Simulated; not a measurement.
We consider SnO₂ (Pa-3, No. 205, 12 atoms in the cell; start mp-697; a measured phase of this formula has another space group), described by PBEsol (plane waves, PAW).

Run with plane-wave cutoff 520 eV, 8×8×8 k mesh, Fermi–Dirac smearing 0.01 eV, scalar-relativistic PAW data made under PBE.

Cell (relaxed at this level):

```cif
data_O8Sn4
_chemical_formula_sum 'Sn4 O8'
_space_group_name_H-M_alt 'P 1'
_space_group_IT_number 1
_cell_length_a 5.11227
_cell_length_b 5.11227
_cell_length_c 5.11227
_cell_angle_alpha 90.000
_cell_angle_beta 90.000
_cell_angle_gamma 90.000
loop_
_space_group_symop_operation_xyz
  'x, y, z'
loop_
_atom_site_label
_atom_site_type_symbol
_atom_site_fract_x
_atom_site_fract_y
_atom_site_fract_z
_atom_site_occupancy
Sn1 Sn 0.00000 0.50000 0.50000 1
Sn2 Sn 0.50000 0.50000 0.00000 1
Sn3 Sn 0.50000 0.00000 0.50000 1
Sn4 Sn 0.00000 0.00000 0.00000 1
O1 O 0.33931 0.16069 0.83931 1
O2 O 0.66069 0.83931 0.16069 1
O3 O 0.16069 0.83931 0.33931 1
O4 O 0.83931 0.16069 0.66069 1
O5 O 0.83931 0.33931 0.16069 1
O6 O 0.16069 0.66069 0.83931 1
O7 O 0.66069 0.66069 0.66069 1
O8 O 0.33931 0.33931 0.33931 1
```

### Question
Give the computed band gap and smallest direct gap on the k points sampled.

### Answer

- band gap: 0.84 eV
- smallest direct gap on the k points sampled: 0.93 eV

Spin–orbit coupling is not included.

The computed numbers hold no vibrational or temperature effects.

A start named mp-… is a Materials Project structure, which need not be a measured phase.

The program is a quantum-chemistry and plane-wave code.
